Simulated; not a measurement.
The parent structure is TiAl (space group P4/mmm, No. 123; a = 2.8129 Å, c = 4.0587 Å).

All numbers come from DFT with r2SCAN, PAW potentials and a 500 eV plane-wave cutoff, no spin-orbit coupling, earlier PAW set.

For the base:

The volume per atom comes out as 16.06 Å³ and the c/a ratio comes out as 1.443.

Now apply this change: full substitution Ti → Zn; the structure is relaxed again.

Tabulated Pauling electronegativity and covalent radius: Ti 1.54, 1.60 Å; Zn 1.65, 1.22 Å.

### Question
Predict the new volume per atom and c/a ratio.

### Answer
The volume per atom drops by 0.745 Å³, from 16.06 Å³ to 15.31 Å³; the c/a ratio shrinks by 0.041 (1.443 → 1.402).

No phonon test of stability was made. As relaxed here, AlZn is a hypothetical phase, not in the database extracts checked. All final runs are without spin polarisation.
